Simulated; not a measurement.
Consider interstitial Li in KBr (Fm-3m), charge state +1. Method: PBE, PAW (plane waves to 420 eV).

Settings: 64 host sites, the relaxed PBE lattice, the Γ point alone, smearing 0.01 eV, spin-restricted, no image-charge correction. Static, classical nuclei. The charge state is imposed; whether it is stable for some Fermi level was not computed. Sites that were not tried may lie lower.

Barriers: single points on a 2×2×2 k-point mesh shifted by half a step at the bands' geometries.

Relaxed starting cell (atoms counted from 1):

```
CELL_PARAMETERS angstrom
     13.40156     0.00000     0.00000
      0.00000    13.40156     0.00000
      0.00000     0.00000    13.40156
ATOMIC_POSITIONS crystal
  K  0.99998 0.00034 0.00010
  K  0.99698 0.99735 0.50085
  K  0.99708 0.50116 0.99715
  K  0.00071 0.49897 0.49898
  K  0.50069 0.99724 0.99696
  K  0.49843 0.00154 0.49867
  K  0.49855 0.49894 0.00093
  K  0.51626 0.51732 0.51692
  Br 0.25095 0.00340 0.00301
  Br 0.24889 0.99536 0.50100
  Br 0.24899 0.50094 0.99540
  Br 0.26529 0.48519 0.48563
  Br 0.74974 0.00052 0.00018
  Br 0.74687 0.00349 0.49887
  Br 0.74694 0.49919 0.00334
  Br 0.75457 0.50136 0.50086
  K  0.00010 0.25152 0.25135
  K  0.99684 0.24947 0.75287
  K  0.99702 0.75329 0.24919
  K  0.99999 0.75021 0.74990
  K  0.51593 0.23341 0.23340
  K  0.49852 0.25183 0.74881
  K  0.49850 0.74893 0.25155
  K  0.50064 0.75350 0.75312
  Br 0.26572 0.26546 0.26650
  Br 0.24891 0.24930 0.75437
  Br 0.24883 0.75510 0.24908
  Br 0.25093 0.74730 0.74720
  Br 0.75413 0.24957 0.24910
  Br 0.74693 0.25151 0.74713
  Br 0.74700 0.74716 0.25113
  Br 0.74973 0.75023 0.74995
  K  0.25120 0.00118 0.25148
  K  0.24896 0.99722 0.75288
  K  0.23395 0.51672 0.23384
  K  0.25123 0.49890 0.74883
  K  0.75282 0.99727 0.24925
  K  0.74973 0.00043 0.74996
  K  0.75007 0.49906 0.25157
  K  0.75287 0.50121 0.75321
  Br 0.00276 0.00334 0.25107
  Br 0.99988 0.00046 0.74995
  Br 0.99571 0.50091 0.24936
  Br 0.00274 0.49921 0.74728
  Br 0.50078 0.99522 0.24909
  Br 0.49870 0.00344 0.74709
  Br 0.48390 0.48550 0.26579
  Br 0.50086 0.50138 0.75513
  K  0.25110 0.25161 0.99985
  K  0.23338 0.23379 0.51609
  K  0.24901 0.75318 0.99714
  K  0.25127 0.74900 0.49871
  K  0.75276 0.24951 0.99701
  K  0.74885 0.25187 0.49879
  K  0.74975 0.75030 0.00018
  K  0.75283 0.75349 0.50092
  Br 0.00286 0.25138 0.00309
  Br 0.99501 0.24947 0.50077
  Br 0.99990 0.75015 0.00020
  Br 0.00275 0.74734 0.49893
  Br 0.50057 0.24950 0.99522
  Br 0.48516 0.26607 0.48518
  Br 0.49877 0.74728 0.00309
  Br 0.50089 0.75551 0.50109
  Li 0.37542 0.37536 0.37536
```
Cell charge +1.

End state 1 differs by these moves (Å; atoms that move under 0.08 Å are left out):

| atom | element | Δx | Δy | Δz |
|---|---|---|---|---|
| 3 | K | 0.00 | 0.00 | 0.08 |
| 5 | K | 0.00 | 0.00 | 0.08 |
| 8 | K | 0.00 | -0.01 | -0.44 |
| 9 | Br | 0.00 | 0.00 | -0.08 |
| 11 | Br | 0.00 | 0.00 | 0.13 |
| 12 | Br | 0.00 | 0.00 | 0.39 |
| 15 | Br | 0.00 | 0.00 | -0.08 |
| 18 | K | 0.06 | 0.03 | -0.06 |
| 21 | K | -0.24 | 0.24 | 0.24 |
| 22 | K | 0.24 | -0.24 | 0.24 |
| 23 | K | 0.03 | 0.06 | -0.06 |
| 25 | Br | -0.23 | -0.22 | -0.29 |
| 26 | Br | 0.21 | 0.23 | -0.27 |
| 27 | Br | 0.03 | -0.10 | 0.05 |
| 28 | Br | -0.02 | 0.10 | 0.05 |
| 29 | Br | -0.10 | 0.03 | 0.05 |
| 30 | Br | 0.11 | -0.03 | 0.05 |
| 33 | K | -0.03 | -0.05 | -0.06 |
| 35 | K | 0.23 | -0.24 | 0.24 |
| 36 | K | -0.24 | 0.23 | 0.24 |
| 40 | K | -0.05 | -0.03 | -0.06 |
| 43 | Br | 0.10 | -0.02 | 0.05 |
| 44 | Br | -0.10 | 0.03 | 0.05 |
| 45 | Br | -0.03 | 0.11 | 0.05 |
| 46 | Br | 0.03 | -0.10 | 0.05 |
| 47 | Br | 0.23 | 0.21 | -0.27 |
| 48 | Br | -0.22 | -0.23 | -0.29 |
| 50 | K | -0.01 | 0.00 | -0.44 |
| 51 | K | 0.00 | 0.00 | 0.08 |
| 53 | K | 0.00 | 0.00 | 0.08 |
| 61 | Br | 0.00 | 0.00 | 0.13 |
| 62 | Br | -0.01 | -0.01 | 0.40 |
| 65 | Li | -0.01 | -0.01 | 3.34 |

**Question.** What forward and backward barriers to end state 1 does PBE, PAW give?

**Answer.** forward 0.79 eV, backward 0.79 eV; at the saddle point atom 65 has neighbours 2 Br at 2.30 Å. The saddle point's order was not checked, and it lies on a symmetry element of the cell, where a band can be held.
